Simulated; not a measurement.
F on the (0001) surface of corundum (every outer O closed by H; a constructed slab, bottom: 3 O), one in a cell of 20 Å², started at the site 'hollow H-H-H over O at depth 7.4 Å'

Host crystal: corundum, with a band gap (PBE, scalar-relativistic without spin-orbit coupling).

The numbers are results of PBE (plane waves to 420 eV, PAW), not measurements.

Model: 25-atom slab, 8.3 Å thick at the start with caps and adatoms under the adsorbate (thin: gaps and levels are the slab's own), 5x5x1 mesh, Fermi-Dirac 0.01 eV, dipole correction, 11 atoms held, the rest relaxed; no symmetry held; spin-polarised, ending with about 1.0 μB a cell; orders that need a larger cell were not tried, no spin-orbit, no U, no dispersion correction. At the end F is bonded to an H taken from the surface (0.97 Å); the next H is at 1.77 Å and the nearest O at 2.54 Å. In PBE it is, or lies within 0.03 eV of, the lowest of the starts that converged.

The energy of the end state, in which the adsorbate took H from the surface and stays hydrogen-bonded to it as HF, against ½ F2(g) is -0.49 eV and the gap of the slab on its k-mesh is 0.50 eV. The highest filled level below the top vacuum level is 9.17 eV, the change of the step from the bottom to the top vacuum level, against the clean slab comes out as 3.79 eV and the energy released by relaxation is 1.10 eV. The magnetic moment of the cell is 1.00 μB. The largest move of a host atom comes out as 1.02 Å and the caution is the clean host was not checked against rearrangement in a larger or rattled cell. The energy includes the H transfer and the relaxation of the host in this cell, and the cost comes out as about 23 core-minutes (a rough figure).

A negative adsorption energy means that the adsorbate is more stable on the surface than in its reference.
